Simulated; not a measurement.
Starting structure for a constructed model of the (111)B surface of zinc-blende BP, P-terminated, 2x2 P adatom at T1 (bottom of the slab: 3 H on 4 bottom sites).

```xyz
44
Lattice="6.4324 0.0000 0.0000 -3.2162 5.5706 0.0000 0.0000 0.0000 31.0000" Properties=species:S:1:pos:R:3 pbc="T T T"
B      1.6081     0.9284     9.4047
B      4.8243     0.9284     9.4047
B      0.0000     3.7138     9.4047
B      3.2162     3.7138     9.4047
P      0.0000     1.8569    10.0612
P      3.2162     1.8569    10.0612
P     -1.6081     4.6422    10.0612
P      1.6081     4.6422    10.0612
B      0.0000     1.8569    12.0307
B      3.2162     1.8569    12.0307
B     -1.6081     4.6422    12.0307
B      1.6081     4.6422    12.0307
P      0.0000     0.0000    12.6872
P      3.2162     0.0000    12.6872
P     -1.6081     2.7853    12.6872
P      1.6081     2.7853    12.6872
B      0.0000     0.0000    14.6567
B      3.2162     0.0000    14.6567
B     -1.6081     2.7853    14.6567
B      1.6081     2.7853    14.6567
P      1.6081     0.9284    15.3133
P      4.8243     0.9284    15.3133
P      0.0000     3.7138    15.3133
P      3.2162     3.7138    15.3133
B      1.6081     0.9284    17.2828
B      4.8243     0.9284    17.2828
B      0.0000     3.7138    17.2828
B      3.2162     3.7138    17.2828
P      0.0000     1.8569    17.9393
P      3.2162     1.8569    17.9393
P     -1.6081     4.6422    17.9393
P      1.6081     4.6422    17.9393
B      0.0000     1.8569    19.9088
B      3.2162     1.8569    19.9088
B     -1.6081     4.6422    19.9088
B      1.6081     4.6422    19.9088
P      0.0000     0.0000    20.5653
P      3.2162     0.0000    20.5653
P     -1.6081     2.7853    20.5653
P      1.6081     2.7853    20.5653
H      1.6081     0.9284     8.1947
H      4.8243     0.9284     8.1947
H      0.0000     3.7138     8.1947
P      0.0000     0.0000    22.8053
```

These are PBE (plane waves to 420 eV, PAW) values and carry that method's errors.

Slab: 44 atoms, 14.6 Å thick at the start with caps and adatoms; k 4x4x1, smearing 0.025 eV, dipole-corrected; 8 atoms held, the rest relaxed; start symmetry kept, larger cells not searched; no spin, no spin-orbit, no U. Held atoms (counted from 1): 9, 10, 11, 12, 13, 14, 15, 16.

### Question
Which atoms move most when this structure relaxes, how far, and what energy is gained?

### Answer
the energy falls by 2.94 eV; 2 P–P bonds formed. In PBE it is, or lies within 0.01 eV a 1x1 cell of, the lowest of the 3 structures of its composition computed so far; subsurface sites and larger cells were not tried. Moves over a fifth of the largest (Å, atoms counted from 1):

```tsv
atom	Δx	Δy	Δz
P44	0.00	1.85	-0.66
```

Path of the relaxation:

```json
[
 {"step": "1", "E − E_final (eV)": "2.936"},
 {"step": "3", "E − E_final (eV)": "2.027"},
 {"step": "6", "E − E_final (eV)": "2.015"},
 {"step": "8", "E − E_final (eV)": "1.777"},
 {"step": "10", "E − E_final (eV)": "1.279"},
 {"step": "12", "E − E_final (eV)": "0.617"},
 {"step": "15", "E − E_final (eV)": "0.009"},
 {"step": "17", "E − E_final (eV)": "0.000"}
]
```
